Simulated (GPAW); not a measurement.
## How a calculation on AlAgS₂ (I-42d, 8 atoms in the cell) responds to its settings

```
AlAgS2
1.0
   -2.84750     2.84750     5.13000
    2.84750    -2.84750     5.13000
    2.84750     2.84750    -5.13000
Ag Al S
2 2 4
Cartesian
  0.00000   0.00000   0.00000
  0.00000   2.84750   2.56500
  0.00000   0.00000   5.13000
  2.84750   0.00000   2.56500
  1.70850   1.42375   1.28250
  1.42375   3.98650  -1.28250
  1.13900   1.42375   6.41250
  1.42375  -1.13900   3.84750
```

Base run A: PBEsol, GPAW PAW datasets PBEsol (made by gpaw-setup) run with GPAW, self-consistent single point.

Its settings: mode = pw; ecut = 550 eV; xc = PBEsol; kpts = 4 4 4; mesh shift (steps) = 0 0 0; occupations.name = methfessel-paxton; occupations.width = 0.272 eV; occupations.order = 0; nbands = -16; convergence.forces = 0.001 eV/Å; symmetry.symmorphic = false; symmetry.tolerance = 0.0005; maxiter = 100.

The starting cell comes from a database of published, mostly measured structures (it also holds non-ambient and calculated ones), without a prior relaxation at this level.

The dash for run A's gap doesn't mean a metal: the crystal is gapped there too, but the empty bands were not held to convergence in that run, so no value is compared. 

| run | change | pressure (GPa) | largest force (eV/Å) | gap on the mesh (eV) |
|---|---|---|---|---|
| A | base | 0.69 | 0.705 | – |
| B | xc: PBEsol → LDA; nbands: -16 → -8; convergence.bands: default → -6; potentials: GPAW PAW datasets LDA (gpaw-data 1.0.1) [LDA (Perdew-Wang 92)] | -1.70 | 0.747 | 1.901 |
| C | xc: PBEsol → RPBE; nbands: -16 → -8; convergence.bands: default → -6; potentials: GPAW PAW datasets RPBE (gpaw-data 1.0.1) [RPBE] | 6.12 | 0.459 | 2.251 |
| D | xc: PBEsol → revPBE; nbands: -16 → -8; convergence.bands: default → -6; potentials: GPAW PAW datasets revPBE (gpaw-data 1.0.1) [revPBE] | 5.49 | 0.481 | 2.212 |
| E | xc: PBEsol → BLYP; nbands: -16 → -8; convergence.bands: default → -6; potentials: GPAW PAW datasets BLYP (made by gpaw-setup) [BLYP] | 6.87 | 0.322 | 2.164 |
| F | xc: PBEsol → MGGA_X_R2SCAN+MGGA_C_R2SCAN; nbands: -16 → -8; convergence.bands: default → -6; potentials: GPAW PAW datasets PBE (gpaw-data 1.0.1) [r2SCAN] | 2.29 | 0.366 | 2.632 |
| G | xc: PBEsol → PW91; nbands: -16 → -8; convergence.bands: default → -6; potentials: GPAW PAW datasets PW91 (made by gpaw-setup) [PW91] | 3.23 | 0.530 | 2.082 |
| H | xc: PBEsol → vdW-DF2 (libvdwxc); nbands: -16 → -8; convergence.bands: default → -6; potentials: GPAW PAW datasets PBE (gpaw-data 1.0.1) [vdW-DF2] | 8.54 | 0.076 | 2.178 |
| I | xc: PBEsol → vdW-DF-cx (libvdwxc); nbands: -16 → -8; convergence.bands: default → -6; potentials: GPAW PAW datasets PBE (gpaw-data 1.0.1) [vdW-DF-cx] | 2.32 | 0.571 | 2.114 |

Run B against A: The pressure goes from 0.69 to -1.70 GPa and the largest force goes from 0.705 to 0.747 eV/Å.

Run H against A: The pressure goes from 0.69 to 8.54 GPa and the largest force goes from 0.705 to 0.076 eV/Å.

Run I against A: The pressure goes from 0.69 to 2.32 GPa and the largest force goes from 0.705 to 0.571 eV/Å.
